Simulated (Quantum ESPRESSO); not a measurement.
# A self-consistent single point of Si2W (I4/mmm, 3 atoms in the cell) with Quantum ESPRESSO

Method: PBE, PseudoDojo stringent norm-conserving (PBE) pseudopotentials (plane waves; Quantum ESPRESSO).

Input as run:

```fortran
&control
 calculation = 'scf'
 prefix = 'Si2W'
 outdir = './tmp'
 pseudo_dir = './'
 tprnfor = .true.
 tstress = .true.
/
&system
 ibrav = 7
 A = 3.1697240000
 C = 7.6928320000
 nat = 3
 ntyp = 2
 ecutwfc = 75
 occupations = 'smearing'
 smearing = 'fermi-dirac'
 degauss = 0.0073499
/
&electrons
 conv_thr = 1.0d-10
 mixing_beta = 0.4
/
ATOMIC_SPECIES
Si    28.0850  Si.upf
W    183.8400  W.upf
ATOMIC_POSITIONS crystal
Si    0.0000000000    0.3349900000    0.3349900000
Si    0.0000000000    0.6650100000    0.6650100000
W     0.0000000000    0.0000000000    0.0000000000
K_POINTS automatic
10 10 10  0 0 0
```

The program printed (abridged):

```
     G-vector sticks info
     --------------------
     sticks:   dense  smooth     PW     G-vecs:    dense   smooth      PW
     Sum        1127    1127    381                22837    22837    4503

     bravais-lattice index     =            7
     lattice parameter (alat)  =       5.9899  a.u.
     unit-cell volume          =     260.7929 (a.u.)^3
     number of atoms/cell      =            3
     number of atomic types    =            2
     number of electrons       =        22.00
     number of Kohn-Sham states=           15
     kinetic-energy cutoff     =      75.0000  Ry
     charge density cutoff     =     300.0000  Ry
     scf convergence threshold =      1.0E-10
     mixing beta               =       0.4000
     number of iterations used =            8  plain     mixing
     Exchange-correlation= PBE
                           (   1   4   3   4   0   0   0)

     crystal axes: (cart. coord. in units of alat)
               a(1) = (   0.500000  -0.500000   1.213486 )
               a(2) = (   0.500000   0.500000   1.213486 )
               a(3) = (  -0.500000  -0.500000   1.213486 )

     reciprocal axes: (cart. coord. in units 2 pi/alat)
               b(1) = (  1.000000 -1.000000  0.000000 )
               b(2) = (  0.000000  1.000000  0.412036 )
               b(3) = ( -1.000000  0.000000  0.412036 )

     ./Si.upf
     Pseudo is Norm-conserving + core correction, Zval =  4.0
     Using radial grid of 1510 points,  6 beta functions with:

     ./W.upf
     Pseudo is Norm-conserving + core correction, Zval = 14.0
     Using radial grid of 1396 points,  8 beta functions with:

     atomic species   valence    mass     pseudopotential
     Si                4.00    28.08500     Si( 1.00)
     W                14.00   183.84000     W ( 1.00)

     16 Sym. Ops., with inversion, found

   Cartesian axes

     site n.     atom                  positions (alat units)
         1        Si     tau(   1) = (   0.0000000   0.0000000   0.8130114  )
         2        Si     tau(   2) = (   0.0000000   0.0000000   1.6139608  )
         3        W      tau(   3) = (   0.0000000   0.0000000   0.0000000  )

     number of k points=   102  Fermi-Dirac smearing, width (Ry)=  0.0073

     Number of k-points >= 100: set verbosity='high' to print them.

     Dense  grid:    22837 G-vectors     FFT dimensions: (  48,  48,  48)

     Initial potential from superposition of free atoms

     starting charge      21.9983, renormalised to      22.0000

     Self-consistent Calculation

     iteration #  1     ecut=    75.00 Ry     beta= 0.40
     Davidson diagonalization with overlap
     ethr =  1.00E-02,  avg # of iterations =  4.0

     Threshold (ethr) on eigenvalues was too large:
     Diagonalizing with lowered threshold

     Davidson diagonalization with overlap
     ethr =  1.53E-04,  avg # of iterations =  5.4

     total energy              =    -168.69872037 Ry
     estimated scf accuracy    <       0.03594400 Ry

     iteration #  2     ecut=    75.00 Ry     beta= 0.40
     Davidson diagonalization with overlap
     ethr =  1.63E-04,  avg # of iterations =  1.0

     total energy              =    -168.69641756 Ry
     estimated scf accuracy    <       0.01006141 Ry

     iteration #  3     ecut=    75.00 Ry     beta= 0.40
     Davidson diagonalization with overlap
     ethr =  4.57E-05,  avg # of iterations =  2.2

     total energy              =    -168.69735636 Ry
     estimated scf accuracy    <       0.00031635 Ry

   [... 6 blocks of this kind left out ...]

     iteration # 10     ecut=    75.00 Ry     beta= 0.40
     Davidson diagonalization with overlap
     ethr =  8.22E-11,  avg # of iterations =  3.1

     total energy              =    -168.69744430 Ry
     estimated scf accuracy    <          1.5E-10 Ry

     iteration # 11     ecut=    75.00 Ry     beta= 0.40
     Davidson diagonalization with overlap
     ethr =  7.03E-13,  avg # of iterations =  4.7

     End of self-consistent calculation

     Number of k-points >= 100: set verbosity='high' to print the bands.

     the Fermi energy is    17.5939 ev

!    total energy              =    -168.69744430 Ry
     estimated scf accuracy    <          2.1E-11 Ry
     smearing contrib. (-TS)   =      -0.00079453 Ry
     internal energy E=F+TS    =    -168.69664977 Ry

     The total energy is F=E-TS. E is the sum of the following terms:
     one-electron contribution =     -28.61671690 Ry
     hartree contribution      =      26.96140753 Ry
     xc contribution           =     -39.85061830 Ry
     ewald contribution        =    -127.19072210 Ry

     convergence has been achieved in  11 iterations

     Forces acting on atoms (cartesian axes, Ry/au):

     atom    1 type  1   force =    -0.00000000    0.00000000   -0.00939549
     atom    2 type  1   force =     0.00000000    0.00000000    0.00939549
     atom    3 type  2   force =     0.00000000    0.00000000    0.00000000

     Total force =     0.013287     Total SCF correction =     0.000003

          total   stress  (Ry/bohr**3)                   (kbar)     P=      152.65
   0.00095019  -0.00000000  -0.00000000          139.78       -0.00       -0.00
  -0.00000000   0.00095019   0.00000000           -0.00      139.78        0.00
  -0.00000000   0.00000000   0.00121261           -0.00        0.00      178.38

   JOB DONE.
```

The run converged in 11 iterations.

The starting cell comes from a database of computed structures (which also holds hypothetical and non-ambient phases and stackings), without a prior relaxation at this level. Its lattice was rescaled by a random factor within 2.5 % of one. Spin polarisation is off. With a pressure of about 15 GPa the cell is away from its equilibrium volume at this level.

Cost on one core of a shared machine: roughly 80 s.
